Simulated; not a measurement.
Base system: MoTe2 (space group P6_3/mmc, No. 194; a = 3.434 Å, c = 13.329 Å; layered, stacked along the Cartesian z axis). Axes: x lies along a and z along c of the hexagonal cell.

Level of theory: PBEsol-D3(BJ) (plane waves to 420 eV, PAW, no SOC).

Before the change:

The smallest direct gap comes out as 0.79 eV, the band gap is 0.33 eV and the pressure is 0.00 GPa. The volume per atom comes out as 22.69 Å³.

Perturbation: tensile biaxial strain of 1.20 % in the plane normal to [001], as in epitaxy on a mismatched substrate; the out-of-plane cell vector and the atoms relax.

Task: How does this affect the smallest direct gap, band gap, pressure and volume per atom?

Result: The smallest direct gap grows by 0.09 eV, from 0.79 eV to 0.88 eV; the band gap falls by 0.07 eV, from 0.33 eV to 0.26 eV; the pressure (mean of the normal stresses, compression positive) goes from zero to -1.35 GPa; the volume per atom goes up by 0.41 Å³, from 22.69 Å³ to 23.10 Å³.

With Te present, leaving out spin-orbit coupling can change the band edges. Whether these cells are dynamically stable was not tested. A zero or small gap of MoTe2 under biaxial strain +1.20 %, plane normal [001], relaxed out of plane can be the functional's error rather than a property of the material.

The program is a quantum-chemistry and plane-wave code.
